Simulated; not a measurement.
Structure of partly ordered Si41 on bcc W (110) (periodic cell): The frame is taken from a snapshot of dynamics held at 832 K (mean kinetic temperature of the stretch 832 K), run with the CHGNet potential and a short-range wall. The film was packed at a set density and make-up, and crystal atoms are held in the hot stages. The stretch lasted under a few ps.

```yaml
crystal:
  lattice:
    - [9.55287, 0.00000, 0.00000]
    - [0.00000, 9.00653, 0.00000]
    - [0.00000, 0.00000, 17.47432]
  atoms:
    - { symbol: W, position: [0.01609, 0.00993, 0.01864] }
    - { symbol: W, position: [0.17395, 0.25413, 0.01035] }
    - { symbol: W, position: [0.00727, 0.51683, 0.00661] }
    - { symbol: W, position: [0.17661, 0.74668, 0.02350] }
    - { symbol: W, position: [0.32717, 0.00384, 0.01242] }
    - { symbol: W, position: [0.49585, 0.26478, 0.01456] }
    - { symbol: W, position: [0.33322, 0.51252, 0.01771] }
    - { symbol: W, position: [0.50180, 0.76442, 0.00836] }
    - { symbol: W, position: [0.66023, 0.00857, 0.01487] }
    - { symbol: W, position: [0.85796, 0.26136, 0.01261] }
    - { symbol: W, position: [0.67797, 0.52226, 0.00646] }
    - { symbol: W, position: [0.84840, 0.76968, 0.01952] }
    - { symbol: W, position: [0.16666, 0.00000, 0.14602] }
    - { symbol: W, position: [0.00000, 0.25000, 0.14602] }
    - { symbol: W, position: [0.16666, 0.50000, 0.14602] }
    - { symbol: W, position: [0.00000, 0.75000, 0.14602] }
    - { symbol: W, position: [0.50000, 0.00000, 0.14602] }
    - { symbol: W, position: [0.33333, 0.25000, 0.14602] }
    - { symbol: W, position: [0.50000, 0.50000, 0.14602] }
    - { symbol: W, position: [0.33333, 0.75000, 0.14602] }
    - { symbol: W, position: [0.83333, 0.00000, 0.14602] }
    - { symbol: W, position: [0.66667, 0.25000, 0.14602] }
    - { symbol: W, position: [0.83333, 0.50000, 0.14602] }
    - { symbol: W, position: [0.66667, 0.75000, 0.14602] }
    - { symbol: W, position: [0.99983, 0.01469, 0.27059] }
    - { symbol: W, position: [0.16741, 0.23664, 0.27564] }
    - { symbol: W, position: [0.00470, 0.49010, 0.26900] }
    - { symbol: W, position: [0.17286, 0.72297, 0.29053] }
    - { symbol: W, position: [0.31195, 0.96944, 0.28415] }
    - { symbol: W, position: [0.49230, 0.23476, 0.27861] }
    - { symbol: W, position: [0.33867, 0.47633, 0.28123] }
    - { symbol: W, position: [0.51512, 0.75616, 0.27713] }
    - { symbol: W, position: [0.67036, 0.00046, 0.28189] }
    - { symbol: W, position: [0.82428, 0.24413, 0.27453] }
    - { symbol: W, position: [0.68106, 0.51212, 0.27597] }
    - { symbol: W, position: [0.84861, 0.75941, 0.27925] }
    - { symbol: Si, position: [0.54250, 0.44556, 0.53921] }
    - { symbol: Si, position: [0.52066, 0.85815, 0.52026] }
    - { symbol: Si, position: [0.48438, 0.93012, 0.38582] }
    - { symbol: Si, position: [0.18956, 0.56760, 0.90884] }
    - { symbol: Si, position: [0.00364, 0.22333, 0.38213] }
    - { symbol: Si, position: [0.65708, 0.67585, 0.56065] }
    - { symbol: Si, position: [0.81897, 0.42034, 0.38737] }
    - { symbol: Si, position: [0.01626, 0.07574, 0.49632] }
    - { symbol: Si, position: [0.49633, 0.05784, 0.90755] }
    - { symbol: Si, position: [0.13995, 0.88806, 0.40388] }
    - { symbol: Si, position: [0.92516, 0.35088, 0.54700] }
    - { symbol: Si, position: [0.89116, 0.08495, 0.90549] }
    - { symbol: Si, position: [0.31323, 0.33826, 0.89120] }
    - { symbol: Si, position: [0.99700, 0.81756, 0.90416] }
    - { symbol: Si, position: [0.16559, 0.03224, 0.89459] }
    - { symbol: Si, position: [0.55561, 0.35838, 0.78275] }
    - { symbol: Si, position: [0.35009, 0.39083, 0.70435] }
    - { symbol: Si, position: [0.18635, 0.39138, 0.39356] }
    - { symbol: Si, position: [0.50203, 0.81240, 0.79905] }
    - { symbol: Si, position: [0.36928, 0.67365, 0.38714] }
    - { symbol: Si, position: [0.33723, 0.15229, 0.40086] }
    - { symbol: Si, position: [0.51416, 0.61279, 0.68241] }
    - { symbol: Si, position: [0.53618, 0.43567, 0.40140] }
    - { symbol: Si, position: [0.19881, 0.24454, 0.50177] }
    - { symbol: Si, position: [0.68594, 0.76988, 0.89747] }
    - { symbol: Si, position: [0.67473, 0.19976, 0.39122] }
    - { symbol: Si, position: [0.32131, 0.78591, 0.89256] }
    - { symbol: Si, position: [0.40241, 0.24344, 0.58228] }
    - { symbol: Si, position: [0.97535, 0.33802, 0.89273] }
    - { symbol: Si, position: [0.84695, 0.55624, 0.90406] }
    - { symbol: Si, position: [0.69946, 0.25941, 0.58198] }
    - { symbol: Si, position: [0.72008, 0.07085, 0.49449] }
    - { symbol: Si, position: [0.32254, 0.17983, 0.77728] }
    - { symbol: Si, position: [0.55784, 0.04430, 0.61783] }
    - { symbol: Si, position: [0.99851, 0.64083, 0.39717] }
    - { symbol: Si, position: [0.67798, 0.71006, 0.39400] }
    - { symbol: Si, position: [0.55147, 0.07571, 0.77518] }
    - { symbol: Si, position: [0.85615, 0.95158, 0.38840] }
    - { symbol: Si, position: [0.66391, 0.27266, 0.90409] }
    - { symbol: Si, position: [0.90818, 0.62872, 0.52213] }
    - { symbol: Si, position: [0.47619, 0.54675, 0.89345] }
```

Method: PBE, scalar-relativistic without spin-orbit coupling (plane waves to 420 eV, PAW). Sampling: a 2×2×1 Γ-centred mesh; Fermi-Dirac width 0.1 eV; no spin polarisation.

**Question.** What static pressure (without the ions' kinetic part) does the frame have on this sampling and cutoff?

**Answer.** 0.94 GPa

**Question.** Which atoms bear the largest forces, and how large is the r.m.s. force component?

**Answer.** W3 (3.80 eV/Å along [0.12, -0.28, 0.95]), W10 (3.64 eV/Å along [-0.77, 0.01, 0.64]), W7 (3.25 eV/Å along [0.58, -0.45, 0.68]), Si40 (3.21 eV/Å along [-0.47, -0.01, -0.88]), Si48 (2.90 eV/Å along [-0.51, -0.10, -0.85]), W32 (2.79 eV/Å along [-0.24, -0.44, -0.87]), Si66 (2.67 eV/Å along [-0.29, 0.29, -0.91]), W11 (2.40 eV/Å along [-0.69, -0.37, 0.63]). The r.m.s. component is 0.94 eV/Å.
